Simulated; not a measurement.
Base system: Al in the fcc (Cu type) structure (space group Fm-3m, No. 225).

```yaml
crystal:
  lattice:
    - [0.00000, 2.00699, 2.00699]
    - [2.00699, 0.00000, 2.00699]
    - [2.00699, 2.00699, 0.00000]
  atoms:
    - { symbol: Al, position: [0.00000, 0.00000, 0.00000] }
```

The other end (x = 1) is Cu in the fcc (Cu type) structure (space group Fm-3m, No. 225): 11.31 Å³/atom, gap zero.

All numbers come from an electronic-structure code, PBEsol, PAW, cutoff 420 eV, no spin-orbit coupling, earlier PAW set.

Before the change:

```
Property           Result
---------------  --------
Volume per atom  16.17 Å³
```

Modification: Cu replaces 75.0 % of the Al, ordered in a cell of 4 atoms (starting symmetry Pm-3m) and fully relaxed.

Starting cell:

```
CELL_PARAMETERS angstrom
     -3.68657     0.00000     0.00000
      0.00000    -3.68657     0.00000
      0.00000     0.00000     3.68657
ATOMIC_POSITIONS crystal
  Cu 0.00000 0.00000 0.00000
  Cu 0.50000 0.00000 0.50000
  Al 0.00000 0.50000 0.50000
  Cu 0.50000 0.50000 0.00000
```

How does this affect the mixing energy?

The mixing energy amounts to -0.19 eV/atom (to 0.01 eV only: unlike meshes or grids).

Estimate the effect on the volume per atom.

The volume per atom falls by 4.19 Å³ to 11.98 Å³.

These are small ordered cells, not random alloys; other orderings at the same x differ. Whether these cells are dynamically stable was not tested. The final runs are not spin-polarised.
